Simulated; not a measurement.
## (Al,Ga)N alloys, wurtzite start, 72-atom cells

Cells and atoms relaxed. Order is of the mixed sites (0 random, negative unlike neighbours favoured); cells of high symmetry are ordered arrangements. Enthalpies are against end members in the wurtzite type.

Method: PBE (plane waves to 420 eV, PAW). Spin–orbit coupling is left out; PBE gaps are too small against experiment.

| site fractions | space group | order in the first shell | volume (Å³/atom) | mixing enthalpy (meV a site of the first mixed sublattice) | PBE gap (eV) |
|---|---|---|---|---|---|
| (1) Al 0.611, Ga 0.389 | P1 | +0.01 | 11.07 | 11 | 3.02 |
| (2) Al 0.639, Ga 0.361 | P1 | -0.04 | 11.04 | 10 | 3.09 |
| (3) Al 0.639, Ga 0.361 | P1 | -0.02 | 11.04 | 10 | 3.10 |
| (4) Al 0.722, Ga 0.278 | P1 | +0.01 | 10.95 | 9 | 3.28 |
| (5) Al 0.722, Ga 0.278 | P1 | +0.22 | 10.95 | 11 | 3.23 |
| (6) Al 0.722, Ga 0.278 | P1 | -0.18 | 10.95 | 7 | 3.31 |
| (7) Al 0.722, Ga 0.278 | P1 | +0.15 | 10.95 | 10 | 3.28 |
| (8) Al 0.778, Ga 0.222 | P1 | -0.02 | 10.89 | 7 | (withheld) |

Problem. Complete the blanks.

Solution. 
- (8) Al 0.778, Ga 0.222, PBE gap (eV): 3.42
